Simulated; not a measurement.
Consider RbCaH3 in the cubic perovskite structure (space group Pm-3m, No. 221; a = 4.472 Å).

The change: every lattice vector is shortened by 0.81 %; the atoms relax in the strained cell.

Levels (PAW): PBEsol (420 eV, scalar-relativistic without spin-orbit coupling); r2SCAN (500 eV, no spin-orbit coupling); HSE06 (420 eV, scalar-relativistic without spin-orbit coupling).

At the geometry relaxed with PBEsol, these levels gave the following band gaps, in shuffled order: (a) 3.02 eV, (b) 3.73 eV, (c) 4.42 eV.

Task: Match each gap to its level.

Result: (a) PBEsol; (b) r2SCAN; (c) HSE06.

Single points use the geometry relaxed with PBEsol. The hybrid gap comes from the SCF mesh plus the semilocal run's edge points and a few special points and is an upper bound. Whether these cells are dynamically stable was not tested. Many cubic perovskites are stable only at high temperature; tilts and polar distortions were not tested.
